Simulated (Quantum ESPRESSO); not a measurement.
**One base run on Sc3As2 (Pnma, 20 atoms in the cell) and variants with one or more settings moved**

```
CELL_PARAMETERS angstrom
      7.21928     0.00000     0.00000
      0.00000     3.91678     0.00000
      0.00000     0.00000    14.91569
ATOMIC_POSITIONS crystal
  Sc 0.00361 0.75000 0.39626
  Sc 0.99639 0.25000 0.60374
  Sc 0.49639 0.25000 0.89626
  Sc 0.50361 0.75000 0.10374
  Sc 0.16282 0.75000 0.77535
  Sc 0.83718 0.25000 0.22465
  Sc 0.33718 0.25000 0.27535
  Sc 0.66282 0.75000 0.72465
  Sc 0.36164 0.75000 0.56904
  Sc 0.63836 0.25000 0.43096
  Sc 0.13836 0.25000 0.06904
  Sc 0.86164 0.75000 0.93096
  As 0.12224 0.75000 0.20609
  As 0.87776 0.25000 0.79391
  As 0.37776 0.25000 0.70609
  As 0.62224 0.75000 0.29391
  As 0.25345 0.75000 0.95622
  As 0.74655 0.25000 0.04378
  As 0.24655 0.25000 0.45622
  As 0.75345 0.75000 0.54378
```

Base run A: LDA (PZ), PSlibrary ultrasoft (LDA) pseudopotentials (Quantum ESPRESSO), self-consistent single point.

Its settings: ecutwfc = 55 Ry; ecutrho = 440 Ry; occupations = smearing; smearing = marzari-vanderbilt; degauss = 0.0099958 Ry; potentials = {Sc: Sc.pz-spn-rrkjus_psl.1.0.0.UPF, As: As.pz-n-rrkjus_psl.1.0.0.UPF}; K_POINTS = automatic 2 4 1 0 0 0; conv_thr = 1e-11 Ry; mixing_beta = 0.3.

The starting cell comes from a database of computed structures (which also holds hypothetical and non-ambient phases and stackings), without a prior relaxation at this level. Its lattice was rescaled by a random factor within 2.5 % of one. In the base run, with a pressure of about -8 GPa the cell is away from its equilibrium volume at this level. Without a gap this mesh is coarse (it stands for a supercell whose shortest vector is 14 Å).

ΔF is the free energy per atom less that of run A. 

```csv
run,change,ΔF (meV/atom),pressure (GPa),largest force (eV/Å)
A,base,0.00,-8.07,0.132
B,lattice scaled by 0.97; ecutwfc: 55 Ry → 33 Ry; ecutrho: 440 Ry → 264 Ry,177.7,-12.74,0.185
C,nosym: default → true,0.00,-8.07,0.132
```

Run B against A: The free energy rises by 178 meV/atom, the pressure goes from -8.07 to -12.74 GPa and the largest force goes from 0.132 to 0.185 eV/Å. Compression alone would raise the pressure of this stretched cell. That it falls is an artefact of the low cutoff (Pulay stress from the incomplete basis), which also accounts for the rise in energy.

Run C against A: The free energy stays essentially unchanged (within 1 meV/atom), the pressure stays at -8.07 GPa and the largest force stays at 0.132 eV/Å.
